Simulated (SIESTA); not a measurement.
```yaml
crystal:
  lattice:
    - [2.87217, 0.00000, 0.00000]
    - [-3.82956, 2.70791, 0.00000]
    - [0.00000, 0.00000, 30.41577]
  atoms:
    - { symbol: Nb, position: [0.00000, 0.00000, 0.23014] }
    - { symbol: Nb, position: [0.00000, 0.50000, 0.30724] }
    - { symbol: Nb, position: [0.00000, 0.00000, 0.38435] }
    - { symbol: Nb, position: [0.00000, 0.50000, 0.46145] }
    - { symbol: Nb, position: [0.00000, 0.00000, 0.53855] }
    - { symbol: Nb, position: [0.00000, 0.50000, 0.61565] }
    - { symbol: Nb, position: [0.00000, 0.00000, 0.69276] }
    - { symbol: Nb, position: [0.00000, 0.50000, 0.76986] }
```

Level of theory: GGA PBE, numerical atomic orbitals DZP, PseudoDojo PBE standard norm-conserving potentials (rewritten from UPF to PSML) run with SIESTA 5.4.2.

The set-up and first iterations of a SIESTA log for a (110) slab of Nb (cut from a parent of space group no. 229; 8 atoms in the cell):

```
reinit: Reading from file input.fdf

reinit: System Name: Nb
reinit: System Label: nb

coor:   Atomic-coordinates input format  =     Cartesian coordinates
coor:                                          (in units of alat)

siesta: Atomic coordinates (Bohr) and species
siesta:      0.00000   0.00000  13.22810  1        1
siesta:      1.80921   2.55861  17.65967  1        2
siesta:     -1.80921   5.11721  22.09124  1        3
siesta:      1.80921   2.55861  26.52287  1        4
siesta:      0.00000   0.00000  30.95461  1        5
siesta:      1.80921   2.55861  35.38624  1        6
siesta:      0.00000   0.00000  39.81781  1        7
siesta:      1.80921   2.55861  44.24938  1        8

siesta: System type = slab

initatomlists: Number of atoms, orbitals, and projectors:      8   152   144

siesta: ******************** Simulation parameters ****************************
redata: Spin configuration                          = none
   [... lines left out ...]
diag: Use parallel 2D distribution                  =   F
diag: Parallel block-size                           = 64
diag: Parallel distribution                         =     1 x     1
diag: Used triangular part                          = Lower
diag: Absolute tolerance                            =  0.100E-15
diag: Orthogonalization factor                      =  0.100E-05
diag: Memory factor                                 =  1.0000

superc: Internal auxiliary supercell:    13 x     9 x     1  =     117
superc: Number of atoms, orbitals, and projectors:    936  17784  16848

                        Single-point calculation

superc: Internal auxiliary supercell:    13 x     9 x     1  =     117
superc: Number of atoms, orbitals, and projectors:    936  17784  16848

outcell: Unit cell vectors (Ang):
        2.872173    0.000000    0.000000
       -3.829564    2.707911    0.000000
        0.000000    0.000000   30.415772

outcell: Cell vector modules (Ang)   :    2.872173    4.690239   30.415772
outcell: Cell angles (23,13,12) (deg):     90.0000     90.0000    144.7356
outcell: Cell volume (Ang**3)        :    236.5614
new_DM -- step:     1
Initializing Density Matrix...

Attempting to read DM from file... Failed...
DM filled with atomic data:

InitMesh: MESH = 30 x 40 x 384 = 460800
InitMesh: Mesh cutoff (required, used) =   300.000   301.525 Ry

stepf: Fermi-Dirac step function
        iscf     Eharris(eV)        E_KS(eV)     FreeEng(eV)     dDmax    Ef(eV) dHmax(eV)
   scf:    1   -13316.143808   -13487.979514   -13488.289160  0.566961 -4.080883 60.578087
   scf:    2    17790.094301    -3570.144257    -3570.257541 10.507356 -0.531322864.579231
   scf:    3   -14508.043456   -13486.761708   -13487.113799 10.562453 -3.779183 47.238481
   scf:    4   -13490.724815   -13505.844692   -13506.221040  0.296622 -4.052961 61.571285
   scf:    5   -13565.191457   -13545.074812   -13545.445709  0.138069 -4.245126 21.428696
```

Task: Will this run converge, and how will it end?

Result: The run ended unconverged after 150 iterations. It gives no final result for the task that was set. The log goes on:

```
   [... 141 lines left out ...]
   scf:  147   -13553.094708   -13553.094715   -13553.446229  0.000071 -4.763916  0.010158
   scf:  148   -13553.094685   -13553.094704   -13553.446228  0.000096 -4.763880  0.015238
   scf:  149   -13553.094732   -13553.094721   -13553.446230  0.000068 -4.763951  0.006370
   scf:  150   -13553.094706   -13553.094715   -13553.446230  0.000085 -4.763907  0.008028
SCF_NOT_CONV: SCF did not converge in maximum number of steps (required).
SCF_NOT_CONV: SCF did not converge in maximum number of steps (required).
Geom step, scf iteration, dDmax, dHmax:    0   150      0.000085     0.000590
Geom step, scf iteration, dDmax, dHmax:    0   150      0.000085     0.000590

ABNORMAL_TERMINATION
ABNORMAL_TERMINATION
Stopping Program from Node:    0
Stopping Program from Node:    0
```

The starting cell has typed, rounded lattice constants, without a prior relaxation at this level. The slab is cut from that crystal, and its faces are unrelaxed. Its lattice was rescaled by up to half a per cent. Values carry the incompleteness of an atom-centred basis.

The run was DFT, GGA PBE, numerical atomic orbitals DZP, PseudoDojo PBE standard norm-conserving potentials (rewritten from UPF to PSML). Main settings of its input:

| setting | value |
|---|---|
| XC.functional | GGA |
| XC.authors | PBE |
| potentials | PseudoDojo PBE standard |
| PAO.BasisSize | DZP |
| PAO.EnergyShift | 0.005 Ry |
| MeshCutoff | 300 Ry |
| kgrid.MonkhorstPack | 9 9 1 |
| OccupationFunction | FD |
| ElectronicTemperature | 100 meV |
| MaxSCFIterations | 150 |
| SCF.Mixer.Method | Broyden |
| SCF.Mixer.Weight | 0.2 |
